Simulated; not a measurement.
Energy of SiSe2 (space group No. 160) less that of SiSe2 (space group No. 72), by level of theory

No measured value is used here. The No. 160 phase is hypothetical: SiSe2 set in the layered 3R-MoS2 structure.

Problem. Put these levels in order of the energy of SiSe2 (space group No. 160) less that of SiSe2 (space group No. 72) that they give for SiSe2, smallest first: PBE, PBE-D3(BJ), PBEsol.

Solution. PBE-D3(BJ) (395 meV/atom), PBEsol (402 meV/atom), PBE (525 meV/atom)

Each level is taken at its own relaxed cell. The program's density-functional and Hartree–Fock values are scalar-relativistic unless marked +SOC, with PAW data made under PBE.
